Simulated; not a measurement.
Take WC (space group P-6m2, No. 187; a = 2.8843 Å, c = 2.8115 Å; relaxed with 0.1 eV smearing) as the base. Axes: x lies along a and z along c of the hexagonal cell.

Calculations: LDA, no spin-orbit coupling.

Strains are applied to the cell and any free atomic positions relax.

One change was made to it. Results:

The shortest interatomic distance increases by 0.0274 Å (2.179 Å → 2.207 Å); the energy goes up by 27 meV/atom; the pressure (mean of the normal stresses, compression positive) goes from zero to -12.8 GPa.

**Question.** What was done to the base?
(A) uniaxial strain ε_zz = +0.50 %
(B) uniaxial strain ε_zz = +1.00 %
(C) uniaxial strain ε_zz = +3.00 %

**Answer.** C, uniaxial strain ε_zz = +3.00 %. For comparison, the energy relative to the base in the other runs: uniaxial strain ε_zz = +1.00 % gives +3.2 meV/atom; uniaxial strain ε_zz = +0.50 % gives +0.8 meV/atom.

No phonon test of stability was made. All final runs are without spin polarisation.
